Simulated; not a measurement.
A thermal frame of CoSi2 (fluorite type), cell Co32Si64, with the crystal as the starting point [in the run: it stayed crystalline]. Computed with PBE (plane waves, PAW).

* **plane-wave cutoff**: 420 eV
* **k-points**: one point, (1/4, 1/4, 1/4)
* **spin**: not polarised; no spin-orbit coupling

A check of the k-sampling: on the last frame of the same run a denser mesh moved the PBE forces by 0.027 eV/Å rms, the static pressure by -0.16 GPa and the free energy by 2 meV/atom.

```xyz
96
Lattice="10.7591 0.0000 0.0000 0.0000 10.7591 0.0000 0.0000 0.0000 10.7591" Properties=species:S:1:pos:R:3:forces:R:3 pbc="T T T"
Si    1.2113    3.9975    3.9014   0.066   0.232   0.162
Si    1.2523    1.3177    3.9995  -0.646   0.627  -0.006
Si    1.1826    1.3262    1.2306   0.177  -0.529   0.054
Si    1.2595    4.0264    1.2602  -0.179   0.281   0.115
Si    3.9152    4.1559    1.3164   0.337  -1.199  -0.038
Si    3.8480    1.2619    1.3477   0.552   0.649  -0.343
Si    3.8846    1.2811    3.9283  -0.364   0.679   0.502
Si    3.8451    4.0074    4.0405   0.605  -0.294   0.001
Co   -0.1278   -0.0516   -0.1956   0.142   0.243   0.979
Co   -0.0630    2.6787    2.5058  -0.732  -0.325   1.101
Co    2.4910   -0.0229    2.6486   0.093  -0.136  -0.162
Co    2.5750    2.6819   -0.0059   0.573  -0.322   0.105
Si    1.2600    3.9432    9.3728  -0.455   0.401   0.190
Si    1.3093    1.2831    9.3826  -0.311   0.505  -0.133
Si    1.3127    1.2996    6.7495  -0.625   0.527  -0.348
Si    1.2095    4.0896    6.6469   0.249  -0.252   0.738
Si    3.9484    4.1421    6.7623  -0.698  -1.012   0.063
Si    3.9464    1.4639    6.6641  -0.201  -0.131   0.073
Si    4.0290    1.3600    9.4183  -0.844  -0.393   0.478
Si    3.8887    4.0376    9.4571   0.414   0.275  -0.028
Co   -0.1377   -0.0205    5.3884   0.580   1.119  -0.108
Co   -0.0777    2.6866    8.0127  -0.204  -0.025   0.361
Co    2.6723    0.0947    8.0291   0.672  -1.266  -0.087
Co    2.4477    2.7233    5.3513   1.170  -0.381  -0.009
Si    1.1434    9.5572    4.0432   0.871  -1.462  -0.418
Si    1.1713    6.7044    3.9558   0.347  -0.137   0.039
Si    1.2117    6.6995    1.2787   0.095   0.356   0.524
Si    1.1899    9.3415    1.3093   0.278   0.669  -0.301
Si    3.9382    9.4442    1.3279  -0.481  -0.396   0.441
Si    3.8063    6.7574    1.2721   0.822   0.149   0.620
Si    3.8981    6.6702    4.0292  -0.482   0.737  -0.418
Si    3.8417    9.4294    4.0769  -0.220  -0.299  -0.534
Co   -0.1070    5.3886   -0.0403  -0.436  -0.266   0.143
Co   -0.1140    8.1485    2.7256  -0.110  -0.712  -0.961
Co    2.6521    5.3407    2.6915  -1.349   0.619  -0.647
Co    2.6027    8.1511   -0.0417  -0.191  -0.481  -0.112
Si    1.2903    9.3985    9.3588   0.366   0.314  -0.253
Si    1.2474    6.6957    9.4212  -0.354   0.672  -0.160
Si    1.2346    6.7326    6.7351  -0.409  -0.178   0.090
Si    1.2979    9.4797    6.6037  -0.072  -0.406   1.080
Si    3.9246    9.3199    6.6166  -0.314   0.668   0.478
Si    3.8416    6.7215    6.6969  -0.025   0.142   0.441
Si    3.8890    6.7443    9.4078   0.647   0.279  -0.208
Si    4.0818    9.5080    9.4312  -1.312  -1.107  -1.064
Co   -0.1090    5.3084    5.2825   0.175   1.038   0.740
Co   -0.1023    8.2186    8.0507   0.057  -0.834  -0.141
Co    2.5616    5.3761    8.1571  -0.084   0.119  -0.867
Co    2.4881    7.9637    5.3335   0.118   0.991  -0.177
Si    6.6628    4.0145    4.0762  -0.613   0.061   0.057
Si    6.4643    1.3682    4.0494   1.250  -0.239  -0.319
Si    6.5188    1.2648    1.2426   0.726   0.860   1.125
Si    6.5803    4.0989    1.3201   0.289  -0.605   0.548
Si    9.2309    4.0301    1.3386   0.332   0.366   0.155
Si    9.3094    1.2306    1.2964   0.056   0.449   0.058
Si    9.2701    1.3111    4.0402   0.402   0.396  -0.274
Si    9.3973    3.9792    4.0878  -0.987  -0.437  -1.046
Co    5.2837   -0.0894    0.0480   0.598   0.533  -0.497
Co    5.2575    2.6603    2.6963  -0.260   0.576  -0.594
Co    7.9230    0.0553    2.6892   0.012  -0.707  -0.131
Co    7.9918    2.6258    0.0431  -0.746   0.426  -0.445
Si    6.6476    4.0133    9.4414  -0.105   0.533   0.161
Si    6.6042    1.3149    9.4258   0.134   0.030  -0.175
Si    6.5753    1.4276    6.6296  -0.144  -0.940   0.780
Si    6.5893    4.0030    6.8342   0.088   0.307  -1.071
Si    9.3129    4.0799    6.7224   0.150  -0.710  -0.301
Si    9.4024    1.2689    6.7847  -0.574   0.773  -0.501
Si    9.2243    1.3309    9.3739   0.662   0.304  -0.100
Si    9.2629    4.0081    9.3651   0.482   0.031   0.341
Co    5.1822    0.0274    5.3189   0.015   0.003   0.976
Co    5.2470    2.7013    8.1527   0.480   0.347  -0.699
Co    7.9554    0.0193    7.9884  -0.713   0.063   0.418
Co    7.9886    2.6010    5.3973   0.003   0.992  -0.057
Si    6.5384    9.4484    4.0650   0.466   0.044  -0.412
Si    6.5126    6.7466    4.0852   0.271  -0.045  -0.391
Si    6.5094    6.7931    1.5139   0.622  -0.599  -0.951
Si    6.6403    9.3067    1.3901  -0.079   0.784  -0.067
Si    9.3665    9.4311    1.2352  -0.643  -0.255   0.881
Si    9.2534    6.7014    1.3573   0.095   0.089  -0.177
Si    9.3043    6.7566    3.9993   0.118   0.051   0.310
Si    9.3829    9.4772    4.0050  -1.327  -0.316   0.095
Co    5.2880    5.4422    0.0473   0.006   0.144  -0.773
Co    5.1803    8.1256    2.7452  -0.125  -0.265  -0.091
Co    7.9290    5.4270    2.8043   0.084  -0.493  -0.669
Co    7.9228    8.0484   -0.0646  -0.072  -0.616   1.017
Si    6.6886    9.4436    9.3276  -1.025  -0.444   0.207
Si    6.5849    6.7561    9.3557   0.078  -0.319  -0.083
Si    6.5396    6.7123    6.5780   0.801  -0.011   0.950
Si    6.6211    9.3622    6.6805   0.037   0.840  -0.316
Si    9.3035    9.4805    6.6915  -0.293  -0.795  -0.045
Si    9.3894    6.7304    6.6985  -0.546   0.328  -0.318
Si    9.3602    6.7257    9.3055  -0.348   0.160   0.441
Si    9.1525    9.4134    9.5093   0.934  -0.085  -1.667
Co    5.1097    5.4473    5.3747   1.522  -1.483   0.011
Co    5.2915    8.0721    7.9168  -0.455  -0.224   1.130
Co    7.9948    5.3728    7.9950  -0.555   0.427   0.221
Co    7.9346    8.0888    5.3038   0.584  -0.078   0.294
```

### Question
At which temperature was this frame sampled?
A) 1520 K
B) 310 K
C) 900 K
D) 530 K

### Answer
B, 310 K. The rms force component is 0.56 eV/Å.
